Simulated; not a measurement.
A structure of (Ge)7/(CdS)7 zinc blende (110) superlattice on Ge (CdS held in this type, which need not be the stable form) (the substrate's cell is 0.3 % off cubic on its mesh, so the two in-plane strains differ) off equilibrium:

```
CELL_PARAMETERS angstrom
      4.07765     0.00000     0.00000
      0.00000     5.75065     0.00000
      0.00000     0.00000    29.30171
ATOMIC_POSITIONS crystal
  Ge 0.00000 0.00000 0.00000
  Ge 0.50000 0.25000 0.00000
  Ge 0.50000 0.50000 0.06958
  Ge 0.00000 0.75000 0.06958
  Ge 0.00000 0.00000 0.13916
  Ge 0.50000 0.25000 0.13916
  Ge 0.50000 0.50000 0.20874
  Ge 0.00000 0.75000 0.20874
  Ge 0.00000 0.00000 0.27832
  Ge 0.50000 0.25000 0.27832
  Ge 0.50000 0.50000 0.34790
  Ge 0.00000 0.75000 0.34790
  Ge 0.00000 0.00000 0.41748
  Ge 0.50000 0.25000 0.41748
  Cd 0.50000 0.50000 0.48891
  S  0.00000 0.75000 0.48891
  Cd 0.00000 0.00000 0.56219
  S  0.50000 0.25000 0.56219
  Cd 0.50000 0.50000 0.63546
  S  0.00000 0.75000 0.63546
  Cd 0.00000 0.00000 0.70874
  S  0.50000 0.25000 0.70874
  Cd 0.50000 0.50000 0.78202
  S  0.00000 0.75000 0.78202
  Cd 0.00000 0.00000 0.85529
  S  0.50000 0.25000 0.85529
  Cd 0.50000 0.50000 0.92857
  S  0.00000 0.75000 0.92857
```

The numbers are results of PBE (plane waves to 420 eV, PAW), not measurements. Spin–orbit coupling is left out. Its k-point mesh 8×6×1, Fermi–Dirac width 0.01 eV.

Problem. What forces act on the atoms (eV/Å, in the order given), and what is the pressure?

Solution. 
```json
[
 {"atom": "Ge1", "Fx": "0.000", "Fy": "-0.161", "Fz": "-0.025"},
 {"atom": "Ge2", "Fx": "0.000", "Fy": "-0.341", "Fz": "-0.132"},
 {"atom": "Ge3", "Fx": "0.000", "Fy": "-0.307", "Fz": "0.213"},
 {"atom": "Ge4", "Fx": "0.000", "Fy": "-0.337", "Fz": "-0.259"},
 {"atom": "Ge5", "Fx": "0.000", "Fy": "0.144", "Fz": "0.031"},
 {"atom": "Ge6", "Fx": "0.000", "Fy": "0.115", "Fz": "-0.036"},
 {"atom": "Ge7", "Fx": "0.000", "Fy": "-0.133", "Fz": "0.000"},
 {"atom": "Ge8", "Fx": "0.000", "Fy": "-0.124", "Fz": "0.000"},
 {"atom": "Ge9", "Fx": "0.000", "Fy": "0.144", "Fz": "-0.031"},
 {"atom": "Ge10", "Fx": "0.000", "Fy": "0.115", "Fz": "0.036"},
 {"atom": "Ge11", "Fx": "0.000", "Fy": "-0.307", "Fz": "-0.213"},
 {"atom": "Ge12", "Fx": "0.000", "Fy": "-0.337", "Fz": "0.259"},
 {"atom": "Ge13", "Fx": "0.000", "Fy": "-0.161", "Fz": "0.025"},
 {"atom": "Ge14", "Fx": "0.000", "Fy": "-0.341", "Fz": "0.132"},
 {"atom": "Cd15", "Fx": "0.000", "Fy": "-0.411", "Fz": "0.171"},
 {"atom": "S16", "Fx": "0.000", "Fy": "1.229", "Fz": "-0.499"},
 {"atom": "Cd17", "Fx": "0.000", "Fy": "-0.192", "Fz": "0.086"},
 {"atom": "S18", "Fx": "0.000", "Fy": "0.419", "Fz": "0.182"},
 {"atom": "Cd19", "Fx": "0.000", "Fy": "-0.380", "Fz": "0.001"},
 {"atom": "S20", "Fx": "0.000", "Fy": "0.333", "Fz": "-0.046"},
 {"atom": "Cd21", "Fx": "0.000", "Fy": "-0.291", "Fz": "0.000"},
 {"atom": "S22", "Fx": "0.000", "Fy": "0.326", "Fz": "0.000"},
 {"atom": "Cd23", "Fx": "0.000", "Fy": "-0.380", "Fz": "-0.001"},
 {"atom": "S24", "Fx": "0.000", "Fy": "0.333", "Fz": "0.046"},
 {"atom": "Cd25", "Fx": "0.000", "Fy": "-0.192", "Fz": "-0.086"},
 {"atom": "S26", "Fx": "0.000", "Fy": "0.419", "Fz": "-0.182"},
 {"atom": "Cd27", "Fx": "0.000", "Fy": "-0.411", "Fz": "-0.171"},
 {"atom": "S28", "Fx": "0.000", "Fy": "1.229", "Fz": "0.499"}
]
```

Pressure: 1.41 GPa.
